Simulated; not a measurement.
Antifluorite Na₂S was calculated with PBE (PAW).

Settings: plane-wave cutoff 520 eV, 12×12×12 k mesh, perturbation theory, force constants from a 4×4×4 q mesh, scalar-relativistic PAW data made under PBE.

### Question
What does this level give for the zero-point energy?

### Answer

zero-point energy: 0.031 eV/atom

The result took about 50 core-minutes (a rough figure).
